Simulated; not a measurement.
**Worked example: self-consistent single point of YMg (P-3m1, 4 atoms in the cell) in the unnamed code**

Computed with LDA (PW92), PAW files made with PBE (plane waves; the unnamed code).

The input file:

Unnamed-code input:
```yaml
# YMg
crystal:
  lattice:
    - [3.417050, 0.000000, 0.000000]
    - [-1.708525, 2.959252, 0.000000]
    - [0.000000, 0.000000, 11.241780]
  atoms:
    - { symbol: Y, position_ang: [1.708527, 0.986416, 9.790354] }
    - { symbol: Y, position_ang: [-0.000002, 1.972836, 1.451426] }
    - { symbol: Mg, position_ang: [-0.000002, 1.972836, 6.947645] }
    - { symbol: Mg, position_ang: [1.708527, 0.986416, 4.294135] }
kpoints:
  mp_grid: { grid: [8, 8, 2] }
hamiltonian:
  xc: lda
  pseudopotentials: { paw: { folder: ./paw }, kind: paw }
scf:
  occupations: { method: gaussian, width: 0.2 eV }
output:
  forces: true
  eigenvalues: true
  stress: true
```

Output, abridged:

```
WARN the atoms were moved onto the symmetric positions of the space group found under crystal.symmetry.tolerance 1.0e-5 (fractional …
WARN basis.ecutwfc = 420 eV, the default
WARN dft: RAYON_NUM_THREADS=1 ignored (pool sized by the plan → 1); use --threads N
Pseudopotentials: kind: paw
Pseudopotential: Y, paw, valence charge 11
Pseudopotential: Mg, paw, valence charge 10
Crystal: 4 atoms, lattice volume = 113.676 Å³
Basis set: ecut = 420 eV, 2209 PW (Γ)
Bands: 26, of which v1, the nominal top of the filled ones, is band 21 counted from 1 (20 counted from 0)
Symmetry: 12 space group operations
Space group: P-3m1 (ITA 164), of the structure as read, at distance tolerance 4.8e-5 Å
k-points: 20 of 128
PAW frozen core: Y, regenerated for the run's functional, and the local potential with it
PAW frozen core: Mg, regenerated for the run's functional, and the local potential with it
Initial density: superposition of atomic densities (chi_scale 0.1, normalization cell, long waves kept (reshape's long-wave potential 0.19 eV rms))
Initial wavefunctions: pseudopotential atomic-orbital guess
Eigensolver: davidson
Functional: x = slater, c = lda
SCF iter   1: F=—  HF=-11297.260898 eV  |F-HF|=—  |Δ(HF+E_count)|=         —  Δρ=3.87e-2  dr2=4.19e1  ethr=3.10e-3  ⟨swp⟩=4.8  Hψ=1931  notcnv=0
all-band conjugate gradients solve this SCF's bands
preconditioner: auto → Kerker (q_TF=auto, 2.311 Å⁻¹)
SCF iter   2: F=—  HF=-11295.352491 eV  |F-HF|=—  |Δ(HF+E_count)|=    1.91e0  Δρ=2.39e-2  dr2=1.65e1  ethr=3.10e-3  ⟨swp⟩=2.0  Hψ=735  notcnv=0
SCF iter   3: F=—  HF=-11294.263475 eV  |F-HF|=—  |Δ(HF+E_count)|=    1.09e0  Δρ=8.34e-3  dr2=4.46e-1  ethr=3.10e-3  ⟨swp⟩=3.1  Hψ=971  notcnv=0
SCF iter   4: F=—  HF=-11294.217096 eV  |F-HF|=—  |Δ(HF+E_count)|=   4.64e-2  Δρ=2.82e-3  dr2=2.02e-2  ethr=1.06e-3  ⟨swp⟩=1.1  Hψ=666  notcnv=0
SCF iter   5: F=—  HF=-11294.211401 eV  |F-HF|=—  |Δ(HF+E_count)|=   5.69e-3  Δρ=6.38e-4  dr2=3.62e-3  ethr=4.81e-5  ⟨swp⟩=2.0  Hψ=606  notcnv=0
SCF iter   6: F=—  HF=-11294.211069 eV  |F-HF|=—  |Δ(HF+E_count)|=   3.33e-4  Δρ=1.91e-4  dr2=8.33e-5  ethr=8.63e-6  ⟨swp⟩=1.4  Hψ=529  notcnv=0
SCF iter   7: F=—  HF=-11294.211056 eV  |F-HF|=—  |Δ(HF+E_count)|=   1.24e-5  Δρ=6.18e-5  dr2=2.91e-5  ethr=1.98e-7  ⟨swp⟩=2.1  Hψ=731  notcnv=0
SCF iter   8: F=—  HF=-11294.211054 eV  |F-HF|=—  |Δ(HF+E_count)|=   2.09e-6  Δρ=1.25e-5  dr2=7.08e-7  ethr=6.92e-8  ⟨swp⟩=1.0  Hψ=517  notcnv=0
SCF iter   9: F=-11294.211054 eV  HF=-11294.211054 eV  |F-HF|=2.35e-8  |Δ(HF+E_count)|=   2.20e-8  Δρ=2.56e-6  dr2=3.21e-8  ethr=2.38e-10  ⟨swp⟩=7.5  Hψ=2441  notcnv=0
SCF 1 converged in 9 iterations: F = -11294.211054 eV  dr2 = 3.21e-8
SCF converged after 9 iterations
Free energy (F): -11294.211054 eV
Harris-Foulkes:  -11294.211054 eV  (|F-HF|=2.35e-8)
Internal energy: -11294.111164 eV  (E = F + TS)
E sigma→0 (E₀):  -11294.161109 eV
Entropy (-TS):   -0.099890 eV (-24.973 meV/atom)
Fermi energy:    7.279864 eV
--- Per-component energies (eV) ---
  E_band       = -961.274221
  E_kinetic    = 771.126555
  E_local      = -4699.963308  (includes V_loc(G=0)·N_el)
  E_nonlocal   = 454.852325
  E_hartree    = 1581.320143
  E_xc         = -404.344323
  E_vxc        = -475.404885  (∫ρ·V_xc dr)
  E_paw        = -5990.772635  (= ΣΔE_a)
  E_vpaw       = -174.524022  (= ΣTr[D̂ρ^β])
  E_aug_tail   = -0.000221  (compensation charges beyond the density's cutoff)
  E_ewald      = -3007.289829
  E_core_change = 0.960129  (= ΣΔE_core)
  E_smearing   = -0.099890  (= −TS)
  E_closure    = -0.000000  (closes the sum)
  Σ components = -11294.211054   (vs F -11294.211054, Δ=0.00e0)
--- Forces (eV/Å), atoms counted from 1 ---
  atom   1  Y      0.00000000    -0.00000000     0.00769702
  atom   2  Y      0.00000000     0.00000000    -0.00769702
  atom   3  Mg    -0.00000000    -0.00000000    -0.02746928
  atom   4  Mg     0.00000000     0.00000000     0.02746928
  max |Σ_I F_I| component: 0.00e0 eV/Å
--- Stress (GPa, compression-positive) ---
       -2.359408       0.000000      -0.000000
        0.000000      -2.359408      -0.000000
       -0.000000       0.000000      -3.323938
  P = ⅓ Tr σ = -2.6809 GPa (-26.809 kbar)
  The stress holds the Pulay correction. Without it, at fixed plane waves, as pw.x and ABINIT print it: P = -2.6859 GPa
--- Band table (eV; the first three rows and the last of 20) ---
  k-point 0: bands = ["-67.9490", "-67.9481", "-35.3777", "-35.3777", "-35.3759", "-35.3759", "-35.3658", "-35.3557", "-35.0787", "-35.0354", "-15.3212", "-14.9570", "-14.7844", "-14.7844", "-14.7434", "-14.7434", "1.6165", "3.1590", "3.3976", [...]
  k-point 1: bands = ["-67.9490", "-67.9481", "-35.3777", "-35.3777", "-35.3759", "-35.3759", "-35.3658", "-35.3557", "-35.0787", "-35.0354", "-15.3212", "-14.9570", "-14.7844", "-14.7844", "-14.7434", "-14.7434", "1.7332", "2.5205", "4.5516", [...]
  k-point 2: bands = ["-67.9488", "-67.9480", "-35.3793", "-35.3781", "-35.3776", "-35.3762", "-35.3652", "-35.3558", "-35.0656", "-35.0252", "-15.2965", "-14.9718", "-14.8714", "-14.8453", "-14.8112", "-14.7639", "1.9005", "3.4353", "3.7558", [...]
  k-point 19: bands = ["-67.9478", "-67.9477", "-35.3867", "-35.3853", "-35.3839", "-35.3817", "-35.3594", "-35.3581", "-34.9716", "-34.9657", "-15.3695", "-15.3290", "-15.1888", "-15.1270", "-14.9975", "-14.9593", "6.1879", "6.3414", "6.7973", [...]
```

The run converged in 9 iterations.

The starting cell comes from a database of computed structures (which also holds hypothetical and non-ambient phases and stackings), without a prior relaxation at this level. The unnamed code's pressure includes its estimate of the finite-basis (Pulay) stress.
